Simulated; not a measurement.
Consider a (001) superlattice of 3 unit cells of SrZrO3 and 4 of KTaO3 (both in the cubic perovskite type), in-plane lattice that of SrZrO3; the cell holds Sr3O21Zr3K4Ta4 (SrZrO3 held in this type, which need not be the stable form; untilted, as the cell's symmetry holds it, where a distortion can lie lower; ending in P4mm, so no longer cubic).

Computed with PBE (plane waves to 420 eV, PAW). Spin–orbit coupling is left out; the runs are not spin-polarised. Its k-point mesh 9×9×2, Fermi–Dirac width 0.05 eV.

**Question.** Predict its period.

**Answer.** The period is 28.57 Å and the in-plane lattice vector was held at 4.172 Å. The strain of bulk KTaO3 held on this lattice, in plane and along the normal is +3.66 %, then -1.21 %.
